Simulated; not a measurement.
A (111) superlattice of 10 double layers of AlN and 5 of GaN (both in the zinc blende type), in-plane lattice that of AlN; the cell holds Al10N15Ga5 (AlN and GaN held in this type, which need not be the stable form). The layers are 25.4 Å (AlN) and 13.3 Å (GaN) thick, and the averaged potential energy of an electron has a slope of +0.8 MV/cm × e in AlN.

These are PBE (plane waves to 420 eV, PAW) values and carry that method's errors. Scalar-relativistic, without spin–orbit coupling. Its k-point mesh 9×9×1, Fermi–Dirac width 0.01 eV.

What slope does periodicity ask of GaN, and what drop builds up across AlN?

The potential must return over a period, so the slope in GaN is −(+0.8) × 25.4 / 13.3 = -1.6 MV/cm × e if the steps at the two interfaces cancel; the supercell shows -1.8. The drop across AlN is 0.21 eV. Both this drop and the -1.6 are worked out with the slope in AlN before its rounding to +0.8, so the rounded figures give slightly smaller sizes.
